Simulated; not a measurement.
Cost and result by functional for the adsorption energy of H on the unreconstructed (110) surface of RhAl (top plane Al + Rh), one in a 2x2 cell, on top of an Al atom, in the program (plane waves, PAW). Symmetry held H over the Al atom during the relaxation, so this need not be a stable site. Energies are against half an H2 molecule; positive means less stable than the gas. Single points on the PBE structure, on one kind of machine; costs are rough ratios of the slab run's core time (references not counted) to the cheapest single point. r2SCAN's cost holds its higher cutoff (500 against 420 eV). The yardstick is r2SCAN, the highest level run here, not a measurement. No spin polarisation.

```tsv
functional	relative cost	adsorption energy (eV)	less r2SCAN (eV)
RPBE	1	0.81	0.10
r2SCAN	2	0.71	0.00
PBE (the relaxed run's value)	–	0.74	0.03
```

RPBE's value differs from r2SCAN's by 0.10 eV, PBE's by 0.03 eV. Closeness to the yardstick is no proof of accuracy.

The program is an electronic-structure code.
